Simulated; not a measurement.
Antifluorite Na2O was calculated with LC-ωPBE (plane waves, PAW).

Run with plane-wave cutoff 460 eV, 8×8×8 k mesh, Fermi–Dirac smearing 0.01 eV, scalar-relativistic PAW data made under PBE.

The direct gap at Γ against volume; x = 100 ln(V/13.835 Å³). One gap is withheld.

| V (Å³/atom) | x | gap (eV) |
|---|---|---|
| 13.144 | -5.12 | 9.050 |
| 13.490 | -2.53 | 8.903 |
| 13.835 | 0.00 | 8.762 |
| 14.105 | 1.93 | 8.658 |
| 14.527 | 4.88 | ? |

Fit a straight line to the rows shown, give the volume deformation potential and predict the withheld gap.

Means of the 4 rows: x̄ = -1.430, ȳ = 8.8433 eV. Σ(x − x̄)(y − ȳ) = -1.5673 and Σ(x − x̄)² = 28.161, so the slope is -0.0557 eV per unit of x, and dE_g/d ln V = -5.6 eV. At x = 4.88: 8.8433 + (-0.0557) × (4.88 − (-1.430)) = 8.492 eV. The run gives 8.501 eV, 0.009 eV above the line, as the curve bends the same way over all rows.
